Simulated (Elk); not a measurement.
Convergence study of the basis cutoff for Pd (Fm-3m, 1 atom in the cell)

```xyz
1
Lattice="0.0000 1.9508 1.9508 1.9508 0.0000 1.9508 1.9508 1.9508 0.0000" Properties=species:S:1:pos:R:3 pbc="T T T"
Pd     0.0000     0.0000     0.0000
```

Computed with PBE, all-electron FP-LAPW, Elk's shipped species files, APW+lo basis with extra local orbitals (Elk).

Base settings: xctype = 20; rgkmax = 8; stype = 3; swidth = 0.00367493 Ha; ngridk = 10 10 10; gmaxvr = 14 1/bohr; nxlo = 2; lorbcnd = true; rmtscf = 0.94; lmaxi = 3.

The second cell is the first with its lattice scaled by 0.98.

The mesh stays at the base's, so the ladder's end is converged at best in this setting alone.

Only quantities that move along the ladder and can be compared are tabulated.

The starting cell has typed, rounded lattice constants, without a prior relaxation at this level. Its lattice was rescaled by up to half a per cent. Spin polarisation is off. Values depend on the basis (sphere radii, cutoffs, local orbitals), which need not be converged.

```tsv
rgkmax	free energy less the last step's (meV/atom)	energy of the compressed cell less the first (meV/atom)
4.73	6088.16	-183.09
5.06	4213.31	-61.56
5.37	2970.15	-2.39
5.66	2202.09	-57.06
5.93	1587.25	1.48
6.2	1118.32	-0.60
6.69	579.53	44.44
7.16	289.52	64.12
7.59	151.21	65.12
8	80.09	68.72
8.39	42.43	70.78
8.76	25.01	70.80
9.3	12.79	71.69
9.8	7.69	72.67
10.58	3.41	73.24
11.31	0.00	73.26
```

Coarsest rgkmax that holds the free energy within 5 meV/atom: not settled: the last two steps still differ by 3.4 meV/atom, over half the tolerance, so the ladder does not show it.

Coarsest rgkmax that holds the energy of the compressed cell less the first within 0.5 meV/atom of the last step, with all finer ones: 10.58; the step before is off by 0.59 meV/atom.

Two neighbours can agree and both be off: 8.39 and 8.76 nearly agree in the energy of the compressed cell less the first, yet lie about 2.5 meV/atom from the last step.

Left out of this page: 1 run of the series failed or unconverged.
